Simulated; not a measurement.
Consider a 20-atom cell of (Sr,Ba)TiO3 started in the perovskite structure, site fractions Sr 0.500, Ba 0.500, short-range order +0.33 in the first shell of the mixed sites (0 is random, a negative value favours unlike neighbours; here Ba and Sr fill alternate layers along the long axis), space group Cm at the end. Its start:

```
CELL_PARAMETERS angstrom
      4.00454     4.00481    -0.00581
     -4.00691     4.00721    -0.01074
      0.00488    -0.01664     8.04958
ATOMIC_POSITIONS crystal
  Ba 0.00083 0.00255 0.99309
  Sr 0.99937 0.00884 0.48997
  Ba 0.50079 0.50264 0.99308
  Sr 0.49951 0.50891 0.48992
  Ti 0.50064 0.01137 0.24404
  Ti 0.50033 0.01014 0.73249
  Ti 0.00068 0.51132 0.24434
  Ti 0.00034 0.51012 0.73259
  O  0.50073 0.99246 0.00948
  O  0.50227 0.98552 0.50363
  O  0.00145 0.49198 0.00933
  O  0.00105 0.48603 0.50365
  O  0.24773 0.73874 0.26299
  O  0.25058 0.73677 0.74428
  O  0.74802 0.23839 0.26273
  O  0.75110 0.23634 0.74450
  O  0.25341 0.23825 0.26315
  O  0.25416 0.23711 0.74407
  O  0.75305 0.73789 0.26241
  O  0.75369 0.73666 0.74476
```

Levels used, each named beside its values: PBE (plane waves to 420 eV, PAW); HSE06 (plane waves to 420 eV, PAW). Geometries and values that name no level are of the first. Scalar-relativistic, without spin–orbit coupling; the runs are not spin-polarised; PBE gaps are too small against experiment. Its k-point mesh 4×4×3, Fermi–Dirac width 0.01 eV. HSE06 ran on meshes of its own (3×3×2); its edges and gaps are taken over the mesh and over extra points off it, mostly where PBE has its edges.

Question: Predict the alloy's volume, bond lengths and gap.

Answer: volume per atom: 12.83 Å³
Ba–O bonds: 2.863 Å on average, from 2.769 to 2.974 (24)
O–Sr bonds: 2.804 Å on average, from 2.671 to 2.988 (24)
O–Ti bonds: 2.008 Å on average, from 1.851 to 2.208 (24)
Ba–Ti distances (neighbouring cations, not bonds): 3.493 Å on average, from 3.423 to 3.582 (16)
check of the structure type: not passed: over a tenth of the atoms count other neighbours than the ideal type within 1.2 times their shortest bond (scaled by covalent radii), so no mixing enthalpy is given; it is still a perovskite, with polar distortions, six O around each Ti and twelve around each Ba and Sr
PBE gap over the mesh and listed points off it: 2.40 eV
HSE06 gap (3×3×2 mesh): 3.86 eV
